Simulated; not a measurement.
## Ce: magnetic orders

Take Ce in the fcc (Cu type) structure (space group Fm-3m, No. 225; a = 4.732 Å) as the base.

Each order is relaxed in cell and atoms; arrows give the starting signs on the magnetic atoms.

Method: PBE (plane waves to 420 eV, PAW, no spin-orbit coupling).

Notes on the quantities. space group: of the atoms, moments ignored.

| variant | space group | shortest interatomic distance |
|---|---|---|
| base | Fm-3m (No. 225) | 3.346 Å |
| non-magnetic | Fm-3m (No. 225) | 3.346 Å |
| ↑↓ start, q = (0, 0, 1/2), 2 atoms | R-3m (No. 166) | 3.344 Å |
| ↑↓ start, q = (0, 1/2, 1/2), 2 atoms | I4/mmm (No. 139) | 3.343 Å |

Open 4f shells without U are poorly described, and the f state was not checked. Stability against distortions was not tested. Starting moments died away, wholly or in part, for the base, ↑↓ start, q = (0, 0, 1/2), 2 atoms and ↑↓ start, q = (0, 1/2, 1/2), 2 atoms; another magnetic solution may exist. The final runs are not spin-polarised.

The program is an electronic-structure code.
